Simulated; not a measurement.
Input:

```
B
1.0
    1.43723    -2.60472     0.00000
    1.43723     2.60472     0.00000
    0.00000     0.00000     3.19337
B
4
Direct
  0.34358   0.65642   0.58954
  0.65642   0.34358   0.41046
  0.84358   0.15642   0.91046
  0.15642   0.84358   0.08954
```

No spin polarisation.

Calculations: PBE (plane waves to 420 eV, PAW, without spin-orbit coupling). Settings: 13×13×10 k-points, 0.05 eV Fermi–Dirac smearing.

### Question
Estimate the space group.

### Answer
Cmce (No. 64).

### Question
Predict the pressure.

### Answer
19.3 GPa.

### Question
What is the computed band gap?

### Answer
Zero.

Relaxations keep the symmetry of their start, so a distortion to a lower symmetry or another phase is not found.

The program is a code for electronic structure.
